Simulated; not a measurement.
## rock-salt TaN (0 0 1) on polar orthorhombic HfO2 (1 0 0) (film strained to the substrate, faces as cut)

A periodic stack without vacuum, rock-salt TaN (0 0 1) on polar orthorhombic HfO2 (1 0 0) (film strained to the substrate, faces as cut): substrate slab Hf24O48, film N30Ta30, surface cells [[-1, 1], [-1, -1]] and [[-3, -1], [-1, -2]], film strained by +2.6 and +3.3 %, faces Hf/Hf and NTa/NTa as cut (like faces can put a slab off its formula).

The start was prepared with a machine-learned potential, and the result is one local minimum, with the in-plane cell held and forces under 0.04 eV/Å; the film can end far from its bulk form.

Calculation: PBE (plane waves to 420 eV, PAW). No spin–orbit coupling; the runs are not spin-polarised; PBE gaps are too small against experiment. Its k-point mesh 4×4×1, Fermi–Dirac width 0.05 eV.

The interface area is 51.7 Å² and the period is 31.41 Å. The gaps between the outermost planes at the two interfaces is 1.67 and 0.76 Å, the Hf–Ta contacts across the interfaces within 1.22 times the sum of covalent radii is 14, mean 3.39 Å and the O–Ta contacts across the interfaces within 1.22 times the sum of covalent radii comes out as 5, mean 2.01 Å. The Hf–N contacts across the interfaces within 1.22 times the sum of covalent radii comes out as 3, mean 2.19 Å.

```xyz
132
Lattice="7.1915 0.0004 -0.0231 -0.0454 7.1898 0.1521 -0.7109 2.4653 31.4726" Properties=species:S:1:pos:R:3 pbc="T T T"
Hf     2.4862     7.3454     3.9174
Hf     6.3980     3.6813     4.0489
Hf     4.1877     5.4926     6.2342
Hf     0.6062     1.5330     6.2830
Hf     6.0523     6.9862     3.7722
Hf     2.8857     3.4177     3.7179
Hf     4.3452     1.6996     1.3657
Hf     7.5033     5.3424     1.4050
O      1.2248     6.9106     5.7000
O      4.5406     3.4794     5.4354
O      3.1447     5.3720     4.3266
O      6.7377     1.6180     4.3224
O      6.1141     0.9791     0.6676
O      0.6971     3.6173     0.5588
O      4.7626     3.0693     2.7319
O      0.8077     6.8266     2.9029
O      4.3040     7.2765     2.7437
O      8.2081     4.0109     3.1551
O      2.5595     1.8117     2.4063
O      5.9681     5.2316     2.6753
O      2.4464     1.9381     5.0286
O      6.1720     5.5490     5.2091
O      4.2826     7.3870     5.3948
O      0.3466     3.5218     5.8632
Hf     2.2202     7.4606     9.4102
Hf     5.9706     3.8050     9.4654
Hf     3.9560     5.6627    11.6799
Hf     0.3514     1.7448    11.6741
Hf     5.7047     7.2481     9.0187
Hf     2.5223     3.6869     9.0187
Hf     4.0240     1.8100     6.5986
Hf     0.4704     5.2962     6.8559
O      0.9682     7.0642    11.2010
O      4.3540     3.6437    10.9922
O      2.7592     5.4807     9.8970
O      6.4202     1.7313     9.8462
O      5.9925     1.3007     7.1018
O      2.5247     4.8226     7.1651
O      4.3672     3.0571     8.3257
O      0.5529     6.9189     8.3415
O      3.8522     7.2213     8.0527
O      0.5548     3.9762     8.5506
O      2.1511     1.8812     7.6585
O      5.6937     5.3462     7.7561
O      2.1947     2.0913    10.3217
O      5.8676     5.7001    10.4080
O      4.0567     7.5617    10.7055
O      0.0852     3.7051    11.2252
Hf     2.1503     7.4912    14.6581
Hf     5.8511     3.6306    15.1597
Hf     3.4438     5.8444    16.9447
Hf     0.5173     1.7311    17.0220
Hf     5.4505     7.1682    14.4926
Hf     2.2630     3.6963    14.3796
Hf     3.8922     1.9322    11.9722
Hf     0.2246     5.4285    12.2745
O      1.6660     7.1314    17.2162
O      3.5117     3.6108    16.9332
O      2.3262     5.4610    15.2794
O      6.2269     1.5899    15.5792
O      5.8127     1.4066    12.6360
O      2.2745     4.8833    12.6145
O      4.2057     3.1213    13.9636
O      0.3353     6.8849    13.9691
O      3.6397     7.2172    13.2687
O      0.1969     3.9309    13.9823
O      2.0240     1.9648    12.9390
O      5.5113     5.5583    13.0249
O      1.7683     2.0474    15.4629
O      5.2772     5.4635    15.7785
O      3.8789     7.5211    15.8258
O      0.0381     3.7236    17.0195
N      6.1096     8.3737    21.4651
N      3.3012     2.8574    21.3157
N      4.8380     5.5750    21.5492
N      1.7611     7.2860    21.4850
N      0.5458     4.3033    21.3864
N      5.4874     3.2843    19.0769
N      2.6993     5.1228    19.0577
N      3.5576     8.2933    19.1889
N      0.8787     1.9547    19.1282
N     -0.2561     6.3106    19.2207
N     -1.2700     8.4816    25.8498
N      3.2453     2.5518    25.7055
N      5.0079     5.5627    25.7306
N      1.8859     7.0112    25.7644
N      0.4512     4.2116    25.7137
N      5.3688     3.4829    23.5374
N      2.3680     4.8022    23.4674
N      4.0620     7.8715    23.5648
N      1.3399     1.8891    23.4109
N     -0.2994     6.3039    23.6625
N     -1.7162     8.0521    31.3217
N      3.3041     2.6600    29.9945
N      4.6569     5.6169    30.0730
N      1.9086     6.9862    30.2300
N      0.4568     4.0947    30.0097
N      5.4943     3.3737    28.1045
N      2.4314     4.8377    27.8513
N      3.9697     7.7229    27.8976
N      1.2628     9.1875    27.9389
N     -0.3831     6.1312    27.9923
Ta     5.5475     3.3582    21.3180
Ta     2.6339     5.1330    21.2890
Ta     3.8842     7.7352    21.3258
Ta     0.9441     2.1665    21.2533
Ta    -0.1655     6.3116    21.4493
Ta     5.6959     8.2249    19.3666
Ta     3.5383     3.1476    18.7977
Ta     5.0116     5.5157    19.5026
Ta     1.7671     7.0551    19.3202
Ta     0.1877     4.1402    19.1463
Ta     5.4146     3.4274    25.7506
Ta     2.7034     4.8233    25.6727
Ta     3.9547     7.4944    25.7692
Ta     0.9711     9.1653    25.7286
Ta    -0.2021     6.5429    25.8334
Ta    -0.9144     8.5084    23.6854
Ta     3.3015     2.8802    23.5560
Ta     4.5466     5.5900    23.6306
Ta     1.9893     6.9057    23.5902
Ta     0.3304     3.9032    23.5535
Ta     5.9085     2.8767    30.3673
Ta     2.5240     5.0348    29.9685
Ta     4.0222     7.7217    30.0035
Ta     1.3347     8.9895    30.0352
Ta    -0.5905     6.3502    30.2163
Ta    -0.9694     8.3895    28.0616
Ta     3.4352     2.9101    27.8375
Ta     4.6373     5.4889    27.8981
Ta     1.7308     7.0388    27.9526
Ta     0.3227     3.9163    27.9200
```
